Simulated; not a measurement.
Start from SrO in the rock salt structure (space group Fm-3m, No. 225).

```xyz
2
Lattice="0.0000 2.5612 2.5612 2.5612 0.0000 2.5612 2.5612 2.5612 0.0000" Properties=species:S:1:pos:R:3 pbc="T T T"
Sr     0.0000     0.0000     0.0000
O      2.5612     2.5612     2.5612
```

Cartesian axes are those of the cell as printed.

The values are results of PBEsol/PAW, no spin-orbit coupling, not measurements.

Strains are applied to the cell and any free atomic positions relax.

One change was made to it. Results:

The band gap shrinks by 0.054 eV (3.20 eV → 3.14 eV); the pressure (mean of the normal stresses, compression positive) stays essentially unchanged (0.00 GPa against -0.02 GPa); the energy goes up by 4.6 meV/atom.

Problem. What was done to the base?
A. tensor shear ε_xy = +1.71 %
B. tensor shear ε_xy = +2.00 %
C. tensor shear ε_xy = +0.29 %
D. tensor shear ε_xy = +1.43 %

Solution. B, tensor shear ε_xy = +2.00 %. For comparison, the energy relative to the base in the other runs: tensor shear ε_xy = +1.43 % gives +2.3 meV/atom; tensor shear ε_xy = +0.29 % gives +0.1 meV/atom; tensor shear ε_xy = +1.71 % gives +3.3 meV/atom.

No phonon test of stability was made.
